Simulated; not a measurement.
Base system: HfC in the rock salt structure (space group Fm-3m, No. 225; relaxed with 0.1 eV smearing).

```yaml
crystal:
  lattice:
    - [0.00000, 2.32565, 2.32565]
    - [2.32565, 0.00000, 2.32565]
    - [2.32565, 2.32565, 0.00000]
  atoms:
    - { symbol: Hf, position: [0.00000, 0.00000, 0.00000] }
    - { symbol: C, position: [0.50000, 0.50000, 0.50000] }
```

Cartesian axes are those of the cell as printed.

Computed with PBE, without spin-orbit coupling.

Strains are applied to the cell and any free atomic positions relax.

One change was made to it. Results:

The energy increases by 0.5 meV/atom; the pressure (mean of the normal stresses, compression positive) goes from zero to 1.2 GPa.

Q: Name the change that was made.
A) uniaxial strain ε_zz = +1.50 %
B) uniaxial strain ε_zz = −1.50 %
C) uniaxial strain ε_zz = +2.00 %
D) uniaxial strain ε_zz = −0.50 %

A: D, uniaxial strain ε_zz = −0.50 %. For comparison, the energy relative to the base in the other runs: uniaxial strain ε_zz = +1.50 % gives +4.2 meV/atom; uniaxial strain ε_zz = −1.50 % gives +4.7 meV/atom; uniaxial strain ε_zz = +2.00 % gives +7.3 meV/atom.

No phonon test of stability was made. All final runs are without spin polarisation.
